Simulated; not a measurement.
Consider TiAl (space group P4/mmm, No. 123; a = 2.824 Å, c = 4.071 Å). Axes: x, y, z lie along a, b, c of the conventional cell.

Perturbation: strain tensor (xx, yy, zz, yz, xz, xy) = (+0.09, −0.94, +0.82, +0.15, +1.76, +0.17) %, atoms relaxed at fixed cell.

Levels (PAW): PBE (420 eV, no spin-orbit coupling); r2SCAN (500 eV, no spin-orbit coupling).

The geometry is relaxed with PBE.

```
Quantity        Value
------------  -------
PBE pressure  0.2 GPa
```

Question: Predict the pressure from r2SCAN.

Answer: The pressure decreases by 1.3 GPa, from 0.2 GPa to -1.1 GPa.

Single points use the geometry relaxed with PBE. Their cutoffs differ, which shifts pressures a little. Stability against distortions was not tested. The final runs are not spin-polarised.
